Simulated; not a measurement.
Take SnO (space group P4/nmm, No. 129; layered, stacked along the Cartesian z axis; relaxed with 0.1 eV smearing) as the base.

```xyz
4
Lattice="3.7675 0.0000 0.0000 0.0000 3.7675 0.0000 0.0000 0.0000 4.5572" Properties=species:S:1:pos:R:3 pbc="T T T"
Sn     1.8837     0.0000     1.1564
Sn     0.0000     1.8837     3.4008
O      0.0000     0.0000     0.0000
O      1.8837     1.8837     0.0000
```

Cartesian axes are those of the cell as printed.

Calculations: PBEsol-D3(BJ), PAW, 420 eV (without spin-orbit coupling), earlier PAW set.

Strains are applied to the cell and any free atomic positions relax.

One change was made to it. Results:

```json
[
 {"quantity": "energy relative to the base (free energy F)", "base": "0 meV/atom", "after": "+4.9 meV/atom"},
 {"quantity": "largest internal atomic displacement", "base": "–", "after": "0.039 Å"},
 {"quantity": "shortest interatomic distance", "base": "2.210 Å", "after": "2.201 Å"}
]
```

Which of these changes matches the shifts?
A) isotropic strain −4.29 %
B) isotropic strain −1.78 %
C) tensor shear ε_yz = −2.47 %

C, tensor shear ε_yz = −2.47 %. For comparison, the energy relative to the base in the other runs: isotropic strain −1.78 % gives +8.9 meV/atom; isotropic strain −4.29 % gives +59 meV/atom.

Whether these cells are dynamically stable was not tested. All final runs are without spin polarisation.
